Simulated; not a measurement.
Si (Imma), the program with PBEsol with spin-orbit coupling, rigid bands: Condition of this run: uniaxial stress along [110] of 1 GPa (compression positive) (the target of the relaxation). band gap 0.39 eV, N_c = 2.17e19 cm⁻³ and N_v = 1.02e19 cm⁻³ at 300 K, conductivity masses along y (a = (-0.01, 2.71, 2.72) Å; b = (2.71, -0.01, 2.72) Å; c = (2.70, 2.70, 0.00) Å) of 0.323 mₑ (electrons) and 0.312 mₑ (holes). Take k_BT = 0.02585 eV.

Problem. What built-in voltage has an abrupt junction with N_A = 1e17 and N_D = 1e17 cm⁻³, all dopants ionised?

Solution. V_bi = E_g/e − (k_BT/e) ln(N_c N_v/(N_A N_D)) = 0.39 − 0.02585 × 10.00 = 0.13 V. It follows the computed gap one for one.

Problem. What thermal injection velocity √(2k_BT/πm) limits a ballistic channel along the direction named?

Solution. 9.47e6 cm/s for electrons and 9.63e6 cm/s for holes, a ratio of √(m_h/m_e) = 0.983, for dilute carriers.

Problem. Find the intrinsic carrier density and the intrinsic Fermi level.

Solution. n_i = √(N_c N_v) exp(−E_g/2k_BT) = 1.49e19 × exp(−7.54) = 7.9e15 cm⁻³. The level lies (k_BT/2) ln(N_v/N_c) = -10 meV from mid-gap (positive towards the conduction band). Each 0.1 eV added to the gap lowers n_i by a factor of 6.9.

Rigid, parabolic bands with the computed gap; masses take one relaxation time for all states.
